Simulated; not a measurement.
For TaS2 (P6₃/mmc, No. 194; start mp-1072086), in a hypothetical stacking of trigonal-prismatic layers with S directly atop S across the gap between layers (not the stacking of real 2H-TaS2, which has the same space group), LDA (PAW) without a dispersion correction gives:

```
Quantity                Value
-------------------  --------
lattice parameter a   3.271 Å
lattice parameter c  12.958 Å
```

**Question.** What does PBEsol (PAW), also without a dispersion correction, give for the same quantities?

**Answer.** 
- lattice constant a: 3.296 Å (rises by 0.8 %)
- lattice parameter c: 13.682 Å (goes up by 5.6 %)

Changes are worked out from the printed values.

Unless a cell is named, each level is at its own relaxed cell (LDA 20.01, PBEsol 21.46 Å³/atom).

Levels without +SOC leave out spin–orbit coupling, which shifts energies and cells of such heavy elements.

Caveats: the relaxation could not lower the start's symmetry, so the cell can be a saddle point above a distorted one (LDA, PBEsol). The program's density-functional and Hartree–Fock values are scalar-relativistic unless marked +SOC, with PAW data made under PBE.

A start named mp-… is a Materials Project structure, which can be a computed phase never made.
